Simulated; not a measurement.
Levels about the gap of amorphous silicon nitride (Si₄₅N₆₀) (105 atoms in a cell of 1168 Å³, 2.99 g/cm³; zone centre alone, so wide bands show as single levels with stretches between that a denser mesh fills), at the geometry that PBE relaxed, where it gives 0.1 GPa on a denser mesh. The participation number counts the atoms over which a state spreads; weights are charges in smoothed Voronoi cells. The levels come from a single point, so bond lengths are those of that geometry. Method of the levels: PBE, scalar-relativistic without spin-orbit coupling. Sampling: the zone centre alone; Fermi-Dirac width 0.02 eV; no spin polarisation. At PBE the levels at both edges of the gap are localised (band-tail or defect states), and the nearest spread-out levels lie 3.0 eV apart at the zone centre.

Preparation: random packing, a CHGNet melt and quench, and a DFT relaxation. N atoms were pushed apart under 1.9 Å during the dynamics, to hinder bonds among them. The hot cell started wider than the set density and was brought back towards it in steps. It is the lowest in DFT energy of 2 quenches. It is a model cell: composition and starting density were chosen by hand, and all elements were melted together. No dispersion term was used. Its density started from a set value of 3.05 and ended at 2.99 g/cm³. The simulated quench (nominally 300 K/ps over its main leg) is rapid and tends to freeze in more defects than a deposited or slowly cooled glass has. Values belong to this one cell and scatter from quench to quench. The volume was free in the relaxation, at fixed shape. Stress components on the final sampling reach 5.4 GPa.

| E - E(highest filled), eV | filling | participation number | largest on | weight N | weight Si |
|---|---|---|---|---|---|
| -0.66 | filled | 25.9 | N, 3 neighbours | 0.88 | 0.12 |
| -0.63 | filled | 18.4 | N, 3 neighbours | 0.89 | 0.11 |
| -0.48 | filled | 24.9 | N, 3 neighbours | 0.89 | 0.11 |
| -0.43 | filled | 10.4 | N, 3 neighbours | 0.90 | 0.10 |
| -0.38 | filled | 14.8 | N, 3 neighbours | 0.89 | 0.11 |
| -0.24 | filled | 8.5 | N, 3 neighbours | 0.90 | 0.10 |
| 0.00 | filled | 6.3 | N, 3 neighbours | 0.90 | 0.10 |
| 1.90 | empty | 6.9 | Si, 3 neighbours | 0.45 | 0.55 |
| 2.51 | empty | 44.4 | Si, 3 neighbours | 0.48 | 0.52 |
| 3.03 | empty | 37.0 | Si, 4 neighbours | 0.44 | 0.56 |
| 3.20 | empty | 32.7 | Si, 4 neighbours | 0.45 | 0.55 |
| 3.29 | empty | 32.4 | Si, 4 neighbours | 0.45 | 0.55 |
| 3.35 | empty | 42.1 | Si, 4 neighbours | 0.47 | 0.53 |
| 3.48 | empty | 54.4 | Si, 4 neighbours | 0.45 | 0.55 |

Most localised among these is the filled level at +0.00 eV, on a N atom, which has 3 neighbours (Si 1.69 Å, Si 1.70 Å, Si 1.85 Å).
